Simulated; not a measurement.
# C on the 1x1 (110) surface of bcc Ta, one in a 2x2 cell, started at the site 'bridge Ta-Ta (span 3.3 Å)'

Computed with PBE (plane waves to 420 eV, PAW).

Set-up: 17 atoms, 6.8 Å thick at the start under the adsorbate (thin: gaps and levels are the slab's own); mesh 5x5x1; 0.1 eV smearing; dipole correction on; 8 atoms held, the rest relaxed; held to the start's symmetry, so lower structures may exist; no spin, no spin-orbit, no U, no dispersion correction. At the end it is bonded to 5 Ta. In PBE it is, or lies within 0.03 eV of, the lowest of the starts that converged.

| Item | Result |
|---|---|
| adsorption energy against an atom of graphite | -65 kJ/mol |
| work function of the top face | 4.55 eV |
| change of the work function | -0.22 eV |
| change of the step from the bottom to the top vacuum level, against the clean slab | -0.22 eV |
| energy released by relaxation | 3.84 eV |
| height of the binding atom over the mean of the host atoms within 0.3 Å of the top one | 0.142 Å |
| nearest host atoms of the binding atom | Ta at 2.00 Å, Ta at 2.00 Å, Ta at 2.17 Å |
| largest move of a host atom | 0.38 Å |
| cost | about 13 core-minutes (a rough figure) |

A negative adsorption energy means that the adsorbate is more stable on the surface than in its reference.
